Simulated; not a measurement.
**PbF2: element substitutions**

The reference is PbF2 in the fluorite structure (space group Fm-3m, No. 225; a = 5.921 Å).

Each row replaces one element on all its sites; cell and atoms are relaxed.

All numbers come from r2SCAN, spin-orbit coupling left out.

```tsv
variant	band gap	density
base	4.93 eV	7.84 g/cm³
Pb → Se	zero	(withheld)
Pb → Pd	zero	(withheld)
Pb → Si	(withheld)	2.77 g/cm³
```

Question: Some entries are withheld; estimate them.

Answer: 
- Pb → Se, density: 4.36 g/cm³
- Pb → Pd, density: 6.43 g/cm³
- Pb → Si, band gap: 3.29 eV

The magnetic state is the one reached from the starting moments; the real material's order can differ, and small cells can't hold many antiferromagnetic ones. Spin-orbit coupling, missing from the scalar runs, can matter with Pb. Stability against distortions was not tested. As relaxed here, SeF2, PdF2 and SiF2 are hypothetical phases, not in the database extracts checked. No Hubbard U is applied, and correlation can decide whether such a compound is a metal.
